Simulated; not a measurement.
Base system: BP in the zinc blende structure (space group F-43m, No. 216; a = 4.536 Å). Axes: x, y, z lie along the cube axes.

Level of theory: r2SCAN (PAW; 500 eV plane waves; no spin-orbit coupling), earlier PAW set.

Strains are applied to the cell and any free atomic positions relax; under biaxial strain the out-of-plane vector relaxes too.

One change was made to it. Results:

The band gap drops by 0.14 eV, from 1.41 eV to 1.27 eV; the energy increases by 3.1 meV/atom.

Question: Which of these changes matches the shifts?
A) tensor shear ε_yz = −3.66 %
B) biaxial strain −1.02 %, plane normal [001], relaxed out of plane
C) biaxial strain +2.18 %, plane normal [110], relaxed out of plane
D) biaxial strain −1.76 %, plane normal [111], relaxed out of plane
E) biaxial strain +0.57 %, plane normal [001], relaxed out of plane

Answer: B, biaxial strain −1.02 %, plane normal [001], relaxed out of plane. For comparison, the energy relative to the base in the other runs: tensor shear ε_yz = −3.66 % gives +39 meV/atom; biaxial strain +0.57 %, plane normal [001], relaxed out of plane gives +0.9 meV/atom; biaxial strain −1.76 %, plane normal [111], relaxed out of plane gives +11 meV/atom; biaxial strain +2.18 %, plane normal [110], relaxed out of plane gives +15 meV/atom.

A biaxial case was relaxed in a doubled cell and then solved in the primitive one. No phonon test of stability was made.
